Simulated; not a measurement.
# GaN, response to strain

Start from GaN in the zinc blende structure (space group F-43m, No. 216).

```yaml
crystal:
  lattice:
    - [0.00000, 2.24904, 2.24904]
    - [2.24904, 0.00000, 2.24904]
    - [2.24904, 2.24904, 0.00000]
  atoms:
    - { symbol: Ga, position: [0.00000, 0.00000, 0.00000] }
    - { symbol: N, position: [0.25000, 0.25000, 0.25000] }
```

Cartesian axes are those of the cell as printed.

Strains are applied to the cell and any free atomic positions relax.

Calculations: PBEsol (PAW, spin-orbit coupling left out).

| uniaxial strain ε_zz (%) | band gap (eV) |
|---|---|
| 0 | 1.70 |
| 0.5 | 1.66 |
| 1 | ? |
| 1.5 | 1.58 |
| 2 | 1.54 |
| 2.5 | 1.50 |
| 3 | 1.46 |

Question: Fit E_g = E₀ + Dε (ε in %) to the rows shown and predict the withheld row.

Answer: Least squares on the printed values gives E₀ = 1.70 eV, D = -80.0 meV per % of strain (largest residual 0.00 eV); this predicts 1.62 eV, and the run gives 1.62 eV, in agreement.

Whether these cells are dynamically stable was not tested. This is not the structure that GaN has at room temperature and ambient pressure.
